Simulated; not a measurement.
**Band gap of BaFI (P4/nmm, No. 129) at several levels of theory**

No measured value is used here.

```json
[
 {"level (code)": "LDA", "value (eV)": "3.79"},
 {"level (code)": "PBEsol+SOC", "value (eV)": "3.50 (direct)"},
 {"level (code)": "r²SCAN+SOC", "value (eV)": "4.10 (direct)"},
 {"level (code)": "B3LYP (VWN-RPA form)", "value (eV)": "5.44"},
 {"level (code)": "r²SCAN0", "value (eV)": "5.95"},
 {"level (code)": "r²SCANh", "value (eV)": "5.04"},
 {"level (code)": "G0W0@PBEsol+SOC", "value (eV)": "5.63"}
]
```

Computed values are for a static lattice. Spin–orbit coupling is included only where a level's name says +SOC; with heavier elements it mostly lowers gaps and can invert bands.  G0W0@PBEsol+SOC: spin–orbit coupling enters as the shift of the gap found with a semilocal functional. Values are at the measured cell. Cutoffs and k meshes differ between the levels. The program's density-functional and Hartree–Fock values are scalar-relativistic unless marked +SOC, with PAW data made under PBE.

The program is an electronic-structure code.
